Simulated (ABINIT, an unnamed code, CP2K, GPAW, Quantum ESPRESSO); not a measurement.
## Hf₂SbP (P6_3/mmc, 8 atoms in the cell) computed with different codes at matched settings

Self-consistent single point.

```yaml
crystal:
  lattice:
    - [3.83966, 0.00000, 0.00000]
    - [-1.91983, 3.32524, 0.00000]
    - [0.00000, 0.00000, 13.21089]
  atoms:
    - { symbol: Hf, position: [0.66667, 0.33333, 0.89774] }
    - { symbol: Hf, position: [0.33333, 0.66667, 0.10226] }
    - { symbol: Hf, position: [0.33333, 0.66667, 0.39774] }
    - { symbol: Hf, position: [0.66667, 0.33333, 0.60226] }
    - { symbol: Sb, position: [0.33333, 0.66667, 0.75000] }
    - { symbol: Sb, position: [0.66667, 0.33333, 0.25000] }
    - { symbol: P, position: [0.00000, 0.00000, 0.00000] }
    - { symbol: P, position: [0.00000, 0.00000, 0.50000] }
```

All programs got the same cell, k-point mesh and kind of occupations (in the unnamed code's words: kpoints.mp_grid.grid = 5 5 2; scf.occupations.method = fermi_dirac; scf.occupations.width = 0.1 eV); potentials, basis and cutoffs are each program's usual ones.

```csv
code,model,pressure (GPa),largest force (eV/Å),k-points,cutoff
Quantum ESPRESSO,"LDA (PZ), GBRV 1.5 ultrasoft (LDA) pseudopotentials",-9.19,0.157,10,40 Ry
unnamed code,"LDA (PW92), PAW files made with PBE",-9.03,0.167,10,default
CP2K,"LDA (Pade form), GPW, DZVP-MOLOPT-SR-GTH basis, GTH-PADE potentials (GTH_POTENTIALS)",-15.21,0.128,26,grid 500 Ry
ABINIT,"LDA (PW92), norm-conserving pseudopotentials (PseudoDojo nc-sr-04 LDA standard)",-9.73,0.184,10,1143 eV
GPAW,"LDA (Perdew-Wang 92), GPAW PAW datasets LDA (gpaw-data 1.0.1)",-9.00,0.124,10,550 eV
```

The spread over the programs that give each value: pressure within 6.21 GPa; largest force within 0.060 eV/Å.

The starting cell comes from a database of computed structures (which also holds hypothetical and non-ambient phases and stackings), without a prior relaxation at this level. Its lattice was rescaled by a random factor within 2.5 % of one. On the unnamed code's run: Spin-orbit coupling is off. In the base run, with a pressure of about -9 GPa the cell is away from its equilibrium volume at this level.

Problem. Why do the programs differ, and what cannot be compared?

Solution. Differences of this kind can come from the potentials, where these differ, and from what each basis and cutoff leave unconverged. The valence holds different numbers of electrons (Quantum ESPRESSO 88, the unnamed code 144, CP2K 68, ABINIT 88, GPAW 88). The zero of total energies and Fermi levels follows the potentials and each program's conventions, so they are not compared here. CP2K uses small atom-centred bases, whose incompleteness enters pressures, forces and empty levels differently from a plane-wave cutoff. The unnamed code's pressure is given at a fixed set of plane waves, as the other plane-wave codes print theirs. The same LDA comes in different parametrisations, which differ slightly. The programs reduce the same mesh by symmetry to different extents, which changes the work and not the result. In the pressure, CP2K (by 6.10) lies more than 1 GPa from the median of the plane-wave programs.

Keys are those of the unnamed code.
